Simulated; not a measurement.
**TaN, response to strain**

Take TaN in the rock salt structure (space group Fm-3m, No. 225; a = 4.416 Å; relaxed with 0.1 eV smearing) as the base. Axes: x, y, z lie along the cube axes.

Strains are applied to the cell and any free atomic positions relax; under stress the whole cell relaxes.

All numbers come from an electronic-structure code, PBE, PAW, cutoff 420 eV, scalar-relativistic without spin-orbit coupling, earlier PAW set.

Candidates:
(a) strain tensor (xx, yy, zz, yz, xz, xy) = (+0.45, −0.19, −1.74, +0.90, −0.20, −0.33) %
(b) strain tensor (xx, yy, zz, yz, xz, xy) = (−0.40, −0.81, −1.97, −0.09, +0.93, −0.05) %
(c) isotropic strain −1.91 %
(d) uniaxial stress, 3 GPa tension along z

Notes on the quantities. energy relative to the base: free energy F.

Problem. Order them by energy relative to the base, lowest first.

Solution. (d) uniaxial stress, 3 GPa tension along z (+0.5 meV/atom), (a) strain tensor (xx, yy, zz, yz, xz, xy) = (+0.45, −0.19, −1.74, +0.90, −0.20, −0.33) % (+8.9 meV/atom), (b) strain tensor (xx, yy, zz, yz, xz, xy) = (−0.40, −0.81, −1.97, −0.09, +0.93, −0.05) % (+16 meV/atom), (c) isotropic strain −1.91 % (+39 meV/atom)

Beyond what the load breaks, stability against distortions was not tested. All final runs are without spin polarisation. This is not the structure that TaN has at room temperature and ambient pressure.
